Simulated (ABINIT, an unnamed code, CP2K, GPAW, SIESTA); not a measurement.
# One structure in several programs: CaSiAu (P-6m2, 3 atoms in the cell)

Self-consistent single point.

```
CELL_PARAMETERS angstrom
      4.32759     0.00000     0.00000
     -2.16379     3.74780     0.00000
      0.00000     0.00000     3.94250
ATOMIC_POSITIONS crystal
  Ca 0.00000 0.00000 0.00000
  Si 0.66667 0.33333 0.50000
  Au 0.33333 0.66667 0.50000
```

Shared settings, as the unnamed code writes them: kpoints.mp_grid.grid = 6 6 6; scf.occupations.method = gaussian; scf.occupations.width = 0.136 eV. Potentials and cutoffs stand in the table.

```
code                                                                                                                       model  pressure (GPa)       cutoff
------  ------------------------------------------------------------------------------------------------------------------------  --------------  -----------
CP2K                                        LDA (Pade form), GPW, DZVP-MOLOPT-SR-GTH basis, GTH-PADE potentials (GTH_POTENTIALS)           -3.05  grid 500 Ry
ABINIT                                                                                        LDA (PW92), PAW (JTH v2.0 LDA PAW)           -4.61       707 eV
GPAW                                                               LDA (Perdew-Wang 92), GPAW PAW datasets LDA (gpaw-data 1.0.1)           -4.00       550 eV
SIESTA  LDA PW92, numerical atomic orbitals TZP, PseudoDojo LDA standard norm-conserving potentials (rewritten from UPF to PSML)           -0.46  grid 350 Ry
unnamed                                                                                      LDA (PW92), PAW files made with PBE           -4.61      default
```

On the unnamed code's run: spin-orbit coupling is off.

The spread over the programs that give each value: pressure within 4.15 GPa.

CP2K and SIESTA use small atom-centred bases, whose incompleteness enters pressures, forces and empty levels differently from a plane-wave cutoff. The unnamed code's pressure is given at a fixed set of plane waves, as the other plane-wave codes print theirs. In the pressure, CP2K (by 1.55) and SIESTA (by 4.14) lie more than 1 GPa from the median of the plane-wave programs.

The starting cell comes from a database of computed structures (which also holds hypothetical and non-ambient phases and stackings), without a prior relaxation at this level.

Left out of this page: Elk (not drawn, or without a comparable value); FLEUR (with a known weakness of the program).

Keys are those of the unnamed code.
